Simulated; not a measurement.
Start from Na2Te in the anti-fluorite structure (space group Fm-3m, No. 225; a = 7.246 Å). Axes: x, y, z lie along the cube axes.

Method: plane-wave PAW DFT at the PBEsol level (unnamed code 420 eV), no spin-orbit coupling.

Perturbation: an isotropic linear strain of −1.50 %; the atoms relax in the strained cell.

Q: Predict the stress tensor and what it implies for the stiffness.

A: Stress of the strained cell less that of the base (GPa, compression positive):
```
   1.01    0.00    0.00
   0.00    1.01    0.00
   0.00    0.00    1.01
```

Then B = −ΔP/(ΔV/V₀) with ΔV/V₀ = -0.0443 gives secant stiffness values (nonlinear terms included at this strain): B ≈ 23 GPa.

As a check, the harmonic strain energy −½ V₀ Δσ:ε is 4.5 meV/atom; the computed energy rise is 4.3 meV/atom.

Stability against distortions was not tested.
